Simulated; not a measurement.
The parent structure is InSb in the zinc blende structure (space group F-43m, No. 216; a = 6.556 Å). Axes: x, y, z lie along the cube axes.

The values are results of r2SCAN, PAW, 500 eV (spin-orbit coupling left out), not measurements.

For the base:

| Property | Result |
|---|---|
| Valley order | Γ 0.02 eV; L along ⟨111⟩ 0.77 eV; a point along ⟨100⟩, about 0.8 Å⁻¹ from Γ 1.48 eV |
| Pressure | 0.0 GPa |

It is then changed as follows: biaxial strain −2.50 %, plane normal [111], relaxed out of plane (Cartesian); in-plane vectors clamped, the third vector and the atoms free.

Q: How does this affect the valley order?

A: The valley order (the lowest conduction-band minima on the path, energy above the VBM, named in the base's zone) becomes Γ 0.11 eV; L along [1-11] 0.61 eV; L along [111] 1.10 eV; a point along [100], about 0.9 Å⁻¹ from Γ 1.26 eV (base: Γ 0.02 eV; L along ⟨111⟩ 0.77 eV; a point along ⟨100⟩, about 0.8 Å⁻¹ from Γ 1.48 eV).

Q: What does the calculation give for the pressure after the change?

A: The pressure (mean of the normal stresses, compression positive) goes from zero to 1.7 GPa.

Q: Predict the new energy relative to the base.

A: The energy rises by 13 meV/atom.

Q: What happens to the valence-band top at Γ?

A: The valence-band top at Γ (three highest levels, from the VBM) amounts to 0.00, 0.00, -0.34 eV.

With Sb present, leaving out spin-orbit coupling can change the band edges. The levels and masses belong to the bands next to the band gap. Whether these cells are dynamically stable was not tested. All final runs are without spin polarisation. The base's gap at Γ, 0.02 eV, is smaller than the width of the smearing (0.05 eV).
